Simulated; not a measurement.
Start of a relaxation of Pt 7H (hcccchc) (a stacking that need not occur in nature):

```xyz
7
Lattice="2.8086 0.0000 0.0000 -1.4043 2.4324 0.0000 0.0000 0.0000 16.0527" Properties=species:S:1:pos:R:3 pbc="T T T"
Pt     0.0000     0.0000     0.0000
Pt     0.0000     3.2431     2.2933
Pt     0.0000     1.6216     4.5865
Pt     0.0000     0.0000     6.8798
Pt     0.0000     3.2431     9.1730
Pt     0.0000     1.6216    11.4663
Pt     0.0000     3.2431    13.7595
```

The numbers are results of PBE (plane waves to 420 eV, PAW), not measurements. Scalar-relativistic, without spin–orbit coupling. Its k-point mesh 27×27×7, Fermi–Dirac width 0.1 eV.

Held fixed: nothing of the cell; free forces relaxed under 0.01 eV/Å.

What does it relax into, and how much energy is released?

The energy falls by 0.009 eV, and the end has space group P-3m1, which the start had and the run cannot lower.

```xyz
7
Lattice="2.7983 0.0000 0.0000 -1.3991 2.4234 0.0000 0.0000 0.0000 16.1960" Properties=species:S:1:pos:R:3 pbc="T T T"
Pt     0.0000     0.0000     0.0092
Pt     0.0000     3.2312     2.3355
Pt     0.0000     1.6156     4.6339
Pt     0.0000     0.0000     6.9346
Pt     0.0000     3.2312     9.2331
Pt     0.0000     1.6156    11.5593
Pt     0.0000     3.2312    13.8823
```
